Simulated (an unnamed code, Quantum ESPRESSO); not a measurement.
An unnamed-code input for a self-consistent single point of AlInCu₂S₄ (I-4, 8 atoms in the cell) (DFT, LDA (PW92), plane waves, PAW files made with PBE):

Unnamed-code input:
```yaml
crystal:
  lattice:
    - [-2.682461, 2.682461, 5.312276]
    - [2.682461, -2.682461, 5.312276]
    - [2.682461, 2.682461, -5.312276]
  atoms:
    - { symbol: Al, position: [0.750000, 0.250000, 0.500000] }
    - { symbol: In, position: [0.500000, 0.500000, 0.000000] }
    - { symbol: Cu, position: [0.250000, 0.750000, 0.500000] }
    - { symbol: Cu, position: [0.000000, 0.000000, 0.000000] }
    - { symbol: S, position: [0.098570, 0.109320, 0.474310] }
    - { symbol: S, position: [0.890680, 0.364990, 0.989250] }
    - { symbol: S, position: [0.635010, 0.624260, 0.525690] }
    - { symbol: S, position: [0.375740, 0.901430, 0.010750] }
kpoints:
  mp_grid: { grid: [5, 5, 5] }
hamiltonian:
  xc: lda
  pseudopotentials: { paw: { folder: ./paw }, kind: paw }
scf:
  occupations: { method: fermi_dirac, width: 0.05 }
output:
  forces: true
  eigenvalues: true
  stress: true
```

### Question
Translate this input to Quantum ESPRESSO.

### Answer
One input that does it (others would too):

```fortran
&control
  calculation = 'scf',
  prefix = 'AlIn(CuS2)2',
  outdir = './tmp/',
  pseudo_dir = './',
  tprnfor = .true.,
  tstress = .true.,
/
&system
  ibrav = 7,
  celldm(1) = 10.1382332600,
  celldm(3) = 1.980373992390,
  nat = 8,
  ntyp = 4,
  ecutwfc = 50,
  ecutrho = 400,
  occupations = 'smearing',
  smearing = 'fd',
  degauss = 0.0036749,
/
&electrons
  conv_thr = 1.0d-10,
/
ATOMIC_SPECIES
Al    26.9815  al_lda_v1.uspp.F.UPF
In   114.8180  in_lda_v1.4.uspp.F.UPF
Cu    63.5460  cu_lda_v1.2.uspp.F.UPF
S     32.0600  s_lda_v1.4.uspp.F.UPF
ATOMIC_POSITIONS crystal
Al   -0.5000000000    0.2500000000    0.7500000000
In    0.0000000000    0.5000000000    0.5000000000
Cu   -0.5000000000    0.7500000000    0.2500000000
Cu    0.0000000000    0.0000000000    0.0000000000
S    -0.4743100000    0.1093200000    0.0985700000
S    -0.9892500000    0.3649900000    0.8906800000
S    -0.5256900000    0.6242600000    0.6350100000
S    -0.0107500000    0.9014300000    0.3757400000
K_POINTS automatic
5 5 5  0 0 0
```

Basis, cutoffs, solver keys and any potentials are the target program's own. This input uses DFT, LDA (PZ), plane waves, GBRV 1.5 ultrasoft (LDA) pseudopotentials. LDA parametrisations can differ slightly between programs.

The starting cell comes from a database of computed structures (which also holds hypothetical and non-ambient phases and stackings), without a prior relaxation at this level. For this run, on top of that: lattice scaled by 0.98.
